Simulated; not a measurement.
Start from NbN in the rock salt structure (space group Fm-3m, No. 225; a = 4.4221 Å; relaxed with 0.1 eV smearing). Axes: x, y, z lie along the cube axes.

Method: PBE (plane waves to 420 eV, PAW, without spin-orbit coupling).

One change was made to it. Results:

```csv
quantity,base,after
pressure,0.0 GPa,-3.3 GPa
energy relative to the base (free energy F),0 meV/atom,+2.6 meV/atom
space group,Fm-3m (No. 225),I4/mmm (No. 139)
```

### Question
Which of these changes matches the shifts? (Uniaxial strains hold the other cell strains at zero; the biaxial strain lets the cell relax along the plane normal.)
(A) uniaxial strain ε_xx = −2.21 %
(B) biaxial strain −2.39 %, plane normal [001]
(C) uniaxial strain ε_yy = +1.13 %
(D) isotropic strain −2.43 %

### Answer
C, uniaxial strain ε_yy = +1.13 %. For comparison, the energy relative to the base in the other runs: isotropic strain −2.43 % gives +60 meV/atom; uniaxial strain ε_xx = −2.21 % gives +12 meV/atom; biaxial strain −2.39 %, plane normal [001] gives +31 meV/atom.

No symmetry-breaking start was tried, so stability is untested.

The program is a code for electronic structure.
